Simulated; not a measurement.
Starting geometry of a relaxation of a model of amorphous Hf18O36Ti, as a machine-learned potential (CHGNet) left it. It is a model cell: composition and starting density were chosen by hand, and all elements were melted together. Formal charges leave 4 electrons over.

```
CELL_PARAMETERS angstrom
      8.92547     0.00000     0.00000
      0.00000     8.92547     0.00000
      0.00000     0.00000     8.92547
ATOMIC_POSITIONS crystal
  Hf 0.98363 0.62744 0.86836
  Hf 0.94548 0.44204 0.17550
  Hf 0.23006 0.29228 0.91500
  Hf 0.13474 0.73509 0.27527
  Hf 0.51461 0.47644 0.13866
  Hf 0.29557 0.64392 0.67843
  Hf 0.63484 0.74696 0.78107
  Hf 0.05484 0.36778 0.51967
  Hf 0.89800 0.83688 0.54365
  Hf 0.65689 0.11756 0.03555
  Hf 0.28746 0.02649 0.58669
  Hf 0.66733 0.18683 0.43676
  Hf 0.30691 0.19470 0.25929
  Hf 0.58592 0.40441 0.79776
  Hf 0.91003 0.08409 0.77173
  Hf 0.34363 0.91727 0.94593
  Hf 0.45134 0.84626 0.31345
  Hf 0.99314 0.04951 0.19474
  O  0.53114 0.59877 0.94548
  O  0.84018 0.36120 0.44299
  O  0.80422 0.04820 0.56768
  O  0.45929 0.02985 0.15468
  O  0.73356 0.21448 0.83502
  O  0.86617 0.82611 0.78548
  O  0.49550 0.27981 0.97653
  O  0.28903 0.38818 0.12784
  O  0.05324 0.25327 0.27001
  O  0.07886 0.53215 0.35087
  O  0.77552 0.55020 0.80350
  O  0.51154 0.29630 0.29663
  O  0.69283 0.76121 0.54817
  O  0.03446 0.41356 0.96759
  O  0.21329 0.98201 0.33039
  O  0.58189 0.92639 0.92811
  O  0.19093 0.74356 0.86243
  O  0.29678 0.73734 0.45553
  O  0.24702 0.23527 0.48571
  O  0.31361 0.10270 0.79897
  O  0.98888 0.66217 0.09963
  O  0.19237 0.09327 0.05805
  O  0.07943 0.95501 0.62856
  O  0.32798 0.43483 0.77901
  O  0.73406 0.40550 0.12303
  O  0.31265 0.77353 0.13760
  O  0.48921 0.02487 0.46109
  O  0.51659 0.58780 0.65309
  O  0.40830 0.84779 0.71990
  O  0.55369 0.64322 0.29129
  O  0.94755 0.86322 0.32280
  O  0.76789 0.10759 0.24006
  O  0.07163 0.55964 0.65489
  O  0.89284 0.04192 0.99651
  O  0.05118 0.25053 0.72432
  O  0.58963 0.32742 0.58905
  Ti 0.66073 0.53465 0.47629
```

These are PBE, scalar-relativistic without spin-orbit coupling (plane waves to 420 eV, PAW) values and carry that method's errors. Sampling: the zone centre alone; Fermi-Dirac width 0.02 eV; no spin polarisation. The cell is held.

Bonds are counted up to Hf-Hf 3.34 Å, Hf-O 2.74 Å, Hf-Ti 3.23 Å, O-O 1.58 Å, O-Ti 2.49 Å, Ti-Ti 3.12 Å. Two cations that share two anions don't count as bonded, nor two that share one unless they lie closer than Hf-Hf 3.25 Å, Hf-Ti 3.15 Å, Ti-Ti 3.04 Å.

### Question
What does the relaxation do?

### Answer
The energy falls by 31 meV/atom in 23 steps, and the largest force component goes from 1.10 to 0.024 eV/Å. The calculation finished and met its thresholds. Stress components of up to 2.3 GPa stay. Mean coordination at one set of cut-offs (metal atoms count anions alone where O, N, F or Cl are present): Hf 6.22 to 6.33, O 3.25 to 3.31, Ti 5.00 to 5.00. A later run seeded with moments kept them and lay lower, so this end isn't the lowest state found.

### Question
Which 6 atoms move most, and how (Å, apart from the cell's own change and a common shift)?

### Answer

```tsv
atom	dx	dy	dz
O31	-0.30	0.32	-0.62
O20	-0.09	0.32	-0.30
O53	-0.34	0.11	-0.25
O44	0.34	-0.20	0.14
Hf16	-0.25	0.01	0.32
O48	0.21	-0.24	0.06
```
